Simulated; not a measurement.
A geometry from early in the relaxation of a constructed model of the (0001) surface of hcp Os, a pseudomorphic layer of Rh in the host's stacking (bottom of the slab: a bare face, its two planes held).

```xyz
7
Lattice="2.7542 0.0000 0.0000 -1.3771 2.3852 0.0000 0.0000 0.0000 29.5000" Properties=species:S:1:pos:R:3 pbc="T T T"
Os     1.3771     0.7951     8.0567
Os     0.0000     1.5902    10.2300
Os     1.3771     0.7951    12.3868
Os     0.0000     1.5902    14.6181
Os     1.3771     0.7951    16.8326
Os     0.0000     1.5902    19.0004
Rh     1.3771     0.7951    21.2447
```

Model: 7-atom slab, 13.4 Å thick at the start, 16x16x1 mesh, Fermi-Dirac 0.1 eV, dipole correction, one frame; held to the start's symmetry, so lower structures may exist; no spin, no spin-orbit, no U.

Question: Which of the free atoms feel forces over three tenths of the largest in PBE, and what are they? Held atoms (counted from 1): 1, 2.

Answer: 

```
atom  Fx (eV/Å)    Fy     Fz
----  ---------  ----  -----
Rh7        0.00  0.00  -0.86
```
